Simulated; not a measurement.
**Effect of tensor shear ε_xz = +0.57 % on PtS2**

The reference is PtS2 in the CdI2 type structure (space group P-3m1, No. 164; a = 3.560 Å, c = 4.382 Å; relaxed with 0.1 eV smearing). At this level of theory the layers collapse towards each other: c comes out far shorter than in real PtS2, and the crystal is a metal, where real PtS2 is a semiconductor. The shear response below belongs to this collapsed structure, not to the weakly bound layers of the real material. Axes: x lies along a and z along c of the hexagonal cell.

One thing is altered: tensor shear ε_xz = +0.57 % (engineering shear γ = 0.0114), atoms relaxed at fixed cell.

All numbers come from PBEsol-D3(BJ)/PAW, no spin-orbit coupling. Γ-centred 19×19×13 mesh, Fermi–Dirac width 0.1 eV.

```tsv
quantity	base	changed	shift
space group	P-3m1 (No. 164)	P-1 (No. 2)	–
shortest interatomic distance	237.4 pm	237.2 pm	-0.28 pm
energy relative to the base (free energy F)	0 meV/atom	+0.5 meV/atom	+0.5 meV/atom
pressure (mean of the normal stresses, compression positive)	0.0 GPa	0.0 GPa	0.0 GPa
band gap	zero	zero	–
stress (xx, yy, zz, yz, xz, xy; compression positive)	–	(0.0, 0.0, 0.0, 0.0, -0.9, 0.4) GPa	–
```

Final structure:

```
PtS2
1.0
    3.55953     0.00000     0.02029
   -1.77976     3.08264    -0.01014
    0.02498     0.00000     4.38247
Pt S
1 2
Cartesian
  0.00000   0.00000   0.00000
 -0.00327   2.05514   1.18897
  1.80801   1.02750   3.20364
```

The changed cell carries the imposed shear; the base is unstrained. No phonon test of stability was made. All final runs are without spin polarisation. The zero gap goes with the too short c at this level of theory.
